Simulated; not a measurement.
# (Zn,Cd)Se: Cd3Zn5Se8

A 32-atom cell of (Zn,Cd)Se started in the zinc blende structure, site fractions Zn 0.625, Cd 0.375, short-range order -0.07 among the nearest mixed sites (0 is random, a negative value favours unlike neighbours), space group C2 at the end.

The mixing enthalpy is taken against the end members in the zinc blende type (which need not be the stable form of CdSe), relaxed in the same cell and mesh.

Method: PBE (plane waves to 420 eV, PAW). Scalar-relativistic, without spin–orbit coupling; PBE gaps are too small against experiment. Its k-point mesh 3×3×3, Fermi–Dirac width 0.01 eV.

- volume per atom: 25.72 Å³
- Se–Zn bonds (within 1.22 times the sum of covalent radii): 2.499 Å on average, from 2.467 to 2.536 (40)
- Cd–Se bonds (within 1.22 times the sum of covalent radii): 2.659 Å on average, from 2.650 to 2.668 (24)
- mixing enthalpy per site of the mixed sublattice: 23 meV
- departure of the mean lattice parameter from Vegard's line: under 0.15 %, inside the noise of the relaxations
- PBE gap over the mesh and listed points off it: 0.81 eV
- gap bowing from this cell (PBE): 0.4 eV

```
CELL_PARAMETERS angstrom
     -5.90252     5.90501     5.90373
      5.90252    -5.90373     5.90245
      5.90252     5.90373    -5.90245
ATOMIC_POSITIONS crystal
  Cd 0.99530 0.24615 0.74051
  Zn 0.00363 0.50452 0.49910
  Zn 0.00523 0.75457 0.25854
  Zn 0.25000 0.99059 0.74059
  Cd 0.99339 0.99472 0.99847
  Zn 0.24497 0.24558 0.49918
  Cd 0.25000 0.50948 0.25948
  Zn 0.49477 0.75331 0.74933
  Zn 0.25503 0.75421 0.00061
  Zn 0.49637 0.99548 0.50089
  Cd 0.50470 0.24521 0.25085
  Cd 0.75000 0.50054 0.75054
  Cd 0.50661 0.50507 0.00133
  Zn 0.75630 0.75600 0.50086
  Zn 0.75000 0.00038 0.25038
  Zn 0.74370 0.24455 0.99970
  Se 0.24896 0.51069 0.99987
  Se 0.24820 0.74806 0.74828
  Se 0.25180 0.00008 0.49986
  Se 0.49322 0.23443 0.98346
  Se 0.25104 0.25092 0.26173
  Se 0.48496 0.50160 0.73392
  Se 0.51808 0.76498 0.51700
  Se 0.73363 0.99657 0.99995
  Se 0.50287 0.98569 0.25479
  Se 0.73541 0.23565 0.75002
  Se 0.76459 0.51462 0.50024
  Se 0.01504 0.74896 0.01664
  Se 0.76637 0.76632 0.26295
  Se 0.00678 0.99025 0.74121
  Se 0.99713 0.25192 0.48282
  Se 0.98192 0.49892 0.24690
```
